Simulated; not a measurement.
# PbTiO3, element substitutions

Take PbTiO3 (space group P4mm, No. 99; a = 3.860 Å, c = 4.260 Å) as the base.

Each row replaces one element on all its sites; cell and atoms are relaxed within the perovskite structure's space group P4mm, so lower-symmetry structures, such as one with carbonate groups for Pb → C, are not reached.

The values are results of plane-wave PAW DFT at the PBEsol level (unnamed code 420 eV), spin-orbit coupling left out, not measurements.

| change | shortest interatomic distance | c/a ratio | band gap |
|---|---|---|---|
| base | 1.762 Å | 1.104 | 1.70 eV |
| Pb → C | (withheld) | (withheld) | (withheld) |
| Pb → Sb | 1.765 Å | 1.019 | zero |
| O → Te | 2.486 Å | 1.034 | zero |

Problem. Some entries are withheld; estimate them.

Solution. 
- Pb → C, shortest interatomic distance: 1.655 Å
- Pb → C, c/a ratio: 1.304
- Pb → C, band gap: 0.78 eV

With Pb and Te present, leaving out spin-orbit coupling can change the band edges. Whether these cells are dynamically stable was not tested. As relaxed here, TiCO3, TiSbO3 and TiPbTe3 are hypothetical phases, not in the database extracts checked. No Hubbard U is applied, and correlation can decide whether such a compound is a metal. All final runs are without spin polarisation. An odd electron count without spin: TiSbO3. TiPbTe3 has a high density of states at the Fermi level and may be magnetic at this level.
